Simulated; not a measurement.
# Cs2AgBiBr6: response to strain

Consider Cs2AgBiBr6 (space group Fm-3m, No. 225; a = 10.9963 Å). Axes: x, y, z lie along the cube axes.

Strains are applied to the cell and any free atomic positions relax.

Computed with LDA (PAW; 420 eV plane waves; no spin-orbit coupling).

Notes on the quantities. energy relative to the base: free energy F.

| variant | volume per atom | energy relative to the base | largest internal atomic displacement |
|---|---|---|---|
| base | 33.24 Å³ | 0 meV/atom | – |
| uniaxial strain ε_zz = +0.75 % | 33.49 Å³ | +0.3 meV/atom | – |
| uniaxial strain ε_zz = +1.50 % | 33.74 Å³ | +1.3 meV/atom | 0.020 Å |
| uniaxial strain ε_zz = +2.25 % | 33.99 Å³ | +2.8 meV/atom | 0.032 Å |
| uniaxial strain ε_zz = +3.00 % | 34.24 Å³ | +4.8 meV/atom | 0.044 Å |

Stability against distortions was not tested.
